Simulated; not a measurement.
Start of a relaxation of bismuthene on bismuthene on bismuthene (facing atoms over hollows or bridges; bismuthene a predicted or substrate-bound sheet, here free):

```
CELL_PARAMETERS angstrom
      4.27875     0.00000     0.00000
     -2.13938     3.70551     0.00000
      0.00000     0.00000    29.92000
ATOMIC_POSITIONS crystal
  Bi 0.33333 0.66667 0.30080
  Bi 0.66667 0.33333 0.35896
  Bi 0.33333 0.66667 0.47092
  Bi 0.66667 0.33333 0.52908
  Bi 0.33333 0.66667 0.64104
  Bi 0.66667 0.33333 0.69920
```

All values below come from PBE+D3(BJ) (plane waves to 420 eV, PAW). Spin–orbit coupling is left out. Its k-point mesh 9×9×1, Fermi–Dirac width 0.01 eV. A dipole correction is on.

Held fixed: the whole cell; free forces relaxed under 0.012 eV/Å.

**Question.** What does it relax into, and how much energy is released?

**Answer.** The energy falls by 0.110 eV, and the end has space group P-3m1, which the start had and the run cannot lower; the largest move of an atom within the cell is 0.491 Å (Bi5).

```
CELL_PARAMETERS angstrom
      4.27875     0.00000     0.00000
     -2.13938     3.70551     0.00000
      0.00000     0.00000    29.92000
ATOMIC_POSITIONS crystal
  Bi 0.33333 0.66667 0.31635
  Bi 0.66667 0.33333 0.37536
  Bi 0.33333 0.66667 0.47052
  Bi 0.66667 0.33333 0.52948
  Bi 0.33333 0.66667 0.62464
  Bi 0.66667 0.33333 0.68365
```
